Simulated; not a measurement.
An unnamed-code run: NiMoP; PBEsol in the unnamed code (plane waves to 420 eV, PAW, no spin-orbit coupling).

Input:

Unnamed-code input:
```yaml
crystal:
  lattice:
    - [5.7941737938, 0, 0]
    - [-2.8970868969, 5.0179016994, 0]
    - [0, 0, 3.7080766974]
  atoms:
    - { symbol: Ni, position: [0.7496570924, 0.7496570924, 0] }
    - { symbol: Ni, position: [0, 0.2503429076, 0] }
    - { symbol: Ni, position: [0.2503429076, 0, 0] }
    - { symbol: Mo, position: [0, 0.5853042773, 0.5] }
    - { symbol: Mo, position: [0.5853042773, 0, 0.5] }
    - { symbol: Mo, position: [0.4146957227, 0.4146957227, 0.5] }
    - { symbol: P, position: [0, 0, 0.5] }
    - { symbol: P, position: [0.6666666667, 0.3333333333, 0] }
    - { symbol: P, position: [0.3333333333, 0.6666666667, 0] }
basis: { ecutwfc: 420, ecutrho_ratio: 4, xc_grid: 2, fft_grid_basis: typed }
kpoints: { mp_grid: { grid: [9, 9, 13] } }
hamiltonian:
  xc: pbesol
  dispersion: none
  pseudopotentials: { kind: paw }
scf: { occupations: { method: fermi_dirac, width: 0.05 }, convergence: { dr2_threshold: 0.0000000009 } }
output: { forces: true, stress: true }
```

Output:

```
WARN dft: RAYON_NUM_THREADS=4 ignored (pool sized by the plan → 4); use --threads N
Pseudopotentials: kind: paw
Pseudopotential: Ni, paw, valence charge 18
Pseudopotential: Mo, paw, valence charge 14
Pseudopotential: P, paw, valence charge 5
Functional definition: PBEsol
Crystal: 9 atoms, lattice volume = 107.811 Å³
Basis set: ecut = 420 eV, 2113 PW (Γ), exchange–correlation on 80×80×50 points (8 copies of the dense FFT grid, shifted against one another)
Bands: 66, of which v1, the nominal top of the filled ones, is band 56 counted from 1 (55 counted from 0)
Symmetry: 12 space group operations
Space group: P-62m (ITA 189), of the structure as read, at distance tolerance 4.8e-5 Å
k-points: 84 of 1053 (time reversal used)
PAW frozen core: Ni, regenerated for the run's functional, and the local potential with it
PAW frozen core: Mo, regenerated for the run's functional, and the local potential with it
PAW frozen core: P, regenerated for the run's functional, and the local potential with it
Initial density: superposition of atomic densities (neutral atoms: chi_scale 0, normalization atom), corrected by the library's trained network
Initial wavefunctions: pseudopotential atomic-orbital guess
Eigensolver: davidson
Functional: x = pbesol(κ = 0.804, μ = 0.12345679012345678), c = pbesol(β = 0.046)
SCF iter   1: F=—  HF=-34333.502879 eV  |F-HF|=—  |Δ(HF+E_count)|=         —  Δρ=1.99e-2  dr2=2.73e-1  ethr=1.77e-3  ⟨swp⟩=6.2  Hψ=20440  notcnv=0  defer=17
all-band conjugate gradients solve this SCF's bands
preconditioner: auto → Kerker (q_TF=auto, 2.742 Å⁻¹)
SCF iter   2: F=—  HF=-34333.475049 eV  |F-HF|=—  |Δ(HF+E_count)|=   2.78e-2  Δρ=5.30e-3  dr2=2.31e-2  ethr=2.46e-4  ⟨swp⟩=2.4  Hψ=8426  notcnv=0  defer=158
SCF iter   3: F=—  HF=-34333.473322 eV  |F-HF|=—  |Δ(HF+E_count)|=   1.73e-3  Δρ=1.82e-3  dr2=3.34e-3  ethr=2.08e-5  ⟨swp⟩=1.0  Hψ=5386  notcnv=0  defer=158
SCF iter   4: F=—  HF=-34333.472891 eV  |F-HF|=—  |Δ(HF+E_count)|=   4.31e-4  Δρ=2.91e-4  dr2=6.76e-5  ethr=3.01e-6  ⟨swp⟩=2.4  Hψ=9297  notcnv=0  defer=158
SCF iter   5: F=—  HF=-34333.472829 eV  |F-HF|=—  |Δ(HF+E_count)|=   6.21e-5  Δρ=5.57e-5  dr2=2.37e-6  ethr=6.09e-8  ⟨swp⟩=2.2  Hψ=8476  notcnv=0  defer=158
SCF iter   6: F=—  HF=-34333.472830 eV  |F-HF|=—  |Δ(HF+E_count)|=   4.86e-7  Δρ=1.81e-5  dr2=3.21e-7  ethr=2.13e-9  ⟨swp⟩=2.1  Hψ=7990  notcnv=0  defer=158
SCF iter   7: F=—  HF=-34333.472830 eV  |F-HF|=—  |Δ(HF+E_count)|=   3.28e-8  Δρ=4.41e-6  dr2=1.29e-8  ethr=2.89e-10  ⟨swp⟩=2.9  Hψ=10126  notcnv=0  defer=158
SCF iter   8: F=-34333.472830 eV  HF=-34333.472830 eV  |F-HF|=3.20e-10  |Δ(HF+E_count)|=   1.88e-9  Δρ=9.58e-7  dr2=6.40e-10  ethr=1.00e-12  ⟨swp⟩=4.1  Hψ=20045  notcnv=0
SCF 1 converged in 8 iterations: F = -34333.472830 eV  dr2 = 6.40e-10
SCF converged after 8 iterations
Free energy (F): -34333.472830 eV
Harris-Foulkes:  -34333.472830 eV  (|F-HF|=3.20e-10)
Internal energy: -34333.416676 eV  (E = F + TS)
E sigma→0 (E₀):  -34333.444753 eV
Entropy (-TS):   -0.056154 eV (-6.239 meV/atom)
Fermi energy:    19.821438 eV
--- Per-component energies (eV) ---
  E_band       = -852.914491
  E_kinetic    = 2418.977102
  E_local      = -14831.499362  (includes V_loc(G=0)·N_el)
  E_nonlocal   = 2445.856146
  E_hartree    = 6182.401250
  E_xc         = -998.882400
  E_vxc        = -1215.672947  (∫ρ·V_xc dr)
  E_paw        = -15882.573628  (= ΣΔE_a)
  E_vpaw       = -2035.378583  (= ΣTr[D̂ρ^β])
  E_aug_tail   = 0.001591  (compensation charges beyond the density's cutoff)
  E_ewald      = -13669.055429
  E_core_change = 1.358053  (= ΣΔE_core)
  E_smearing   = -0.056154  (= −TS)
  E_closure    = 0.000000  (closes the sum)
  Σ components = -34333.472830   (vs F -34333.472830, Δ=0.00e0)
  [band-id]    e_kinetic+e_local+e_nonlocal+2·e_hartree+e_vxc+e_vpaw+e_augmentation_tail = -852.913551   (vs E_band -852.914491, Δ=9.40e-4)
--- Forces (eV/Å), atoms counted from 1 ---
  atom   1  Ni     0.00055357     0.00095881     0.00000000
  atom   2  Ni     0.00055357    -0.00095881     0.00000000
  atom   3  Ni    -0.00110713     0.00000000     0.00000000
  atom   4  Mo     0.00023242    -0.00040257     0.00000000
  atom   5  Mo    -0.00046485     0.00000000    -0.00000000
  atom   6  Mo     0.00023242     0.00040257     0.00000000
  atom   7  P      0.00000000     0.00000000     0.00000000
  atom   8  P     -0.00000000    -0.00000000     0.00000000
  atom   9  P     -0.00000000     0.00000000     0.00000000
  max |Σ_I F_I| component: 1.12e-16 eV/Å
--- Stress (GPa, compression-positive) ---
       -0.000486      -0.000000      -0.000000
        0.000000      -0.000486       0.000000
       -0.000000       0.000000      -0.006973
  P = ⅓ Tr σ = -0.0026 GPa (-0.026 kbar)
  The stress holds the Pulay correction. Without it, at fixed plane waves, as pw.x and ABINIT print it: P = -0.0505 GPa
  The stress includes an estimate of the error left by incomplete SCF convergence (largest component 0.0000 GPa).
--- Band table ---
  band table: none
```

Whether these cells are dynamically stable was not tested. Starting moments died away, wholly or in part, for the base; another magnetic solution may exist. All final runs are without spin polarisation. An odd electron count without spin: NiMoP. The cell is NiMoP (space group P-62m, No. 189; non-magnetic).
